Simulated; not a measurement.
Start of a relaxation of bcc Ta (0 0 1) on zinc-blende InSb (0 0 1) (film strained to the substrate, started from cuts of the bulks and a machine-learned relaxation; slabs In4Sb4 and Ta12), prepared with a machine-learned potential, under which the thin InSb slab has already lost its zinc-blende stacking:

```xyz
20
Lattice="4.6934 0.0000 0.0704 0.0000 4.6934 0.0700 2.3732 1.9356 21.5922" Properties=species:S:1:pos:R:3 pbc="T T T"
In     4.7608     4.8245     5.4650
In     3.8573     2.8836     1.4106
In     4.1121     4.9822    11.0167
In     3.5681     2.2846     8.3236
Sb     5.3123     2.4938     3.9124
Sb     1.5683     5.2290     1.2262
Sb     6.4244     2.6464    11.1589
Sb     2.3933     4.6582     7.2498
Ta     4.0401     4.9356    14.4934
Ta     1.6850     2.5914    14.4335
Ta     4.0568     2.6117    12.8570
Ta     1.7267     4.9653    12.8498
Ta     3.9786     4.8861    17.8091
Ta     6.3308     2.5407    17.8102
Ta     4.0048     2.5639    16.1089
Ta     1.6631     4.9121    16.1085
Ta     3.9225     4.8408    21.0569
Ta     6.2979     2.4959    21.0648
Ta     3.9624     2.5167    19.4123
Ta     6.2983     4.8650    19.4944
```

Computed with PBE (plane waves to 420 eV, PAW). Spin–orbit coupling is left out; the runs are not spin-polarised. Its k-point mesh 7×7×1, Fermi–Dirac width 0.05 eV.

Held fixed: cell quantities a, b, gamma; free forces relaxed under 0.04 eV/Å.

**Question.** What does it relax into, and how much energy is released?

**Answer.** The energy falls by 1.162 eV, and the end has space group P1. The InSb slab doesn't return to zinc-blende: it ends as four layers that each hold one In and one Sb per cell, where zinc-blende (0 0 1) alternates pure In and pure Sb planes. The result is a collapsed, strained film, not an interface with ordinary InSb.

```xyz
20
Lattice="4.6939 0.0033 -0.0043 -0.0019 4.6815 0.3422 2.0486 3.1992 20.4368" Properties=species:S:1:pos:R:3 pbc="T T T"
In     2.7647     4.5518     4.6880
In     4.2948     2.4179     1.7611
In     4.0187     6.4706    10.2832
In     3.0324     1.9980     7.2147
Sb     4.6636     2.2080     4.6194
Sb     1.9223     4.7690     1.7815
Sb     6.3361     4.1222    10.3092
Sb     1.1806     4.3427     7.2805
Ta     3.9894     6.2220    13.7659
Ta     1.6363     3.8784    13.6168
Ta     3.9814     3.9902    12.0571
Ta     1.6392     6.3309    12.2283
Ta     4.0024     5.9813    17.1275
Ta     6.3463     3.6445    16.9474
Ta     3.9910     3.7638    15.2228
Ta     1.6442     6.1034    15.3892
Ta     4.0292     5.7548    20.2873
Ta     6.3353     3.4171    20.1090
Ta     4.0001     3.5255    18.5574
Ta     6.3551     5.8690    18.7409
```
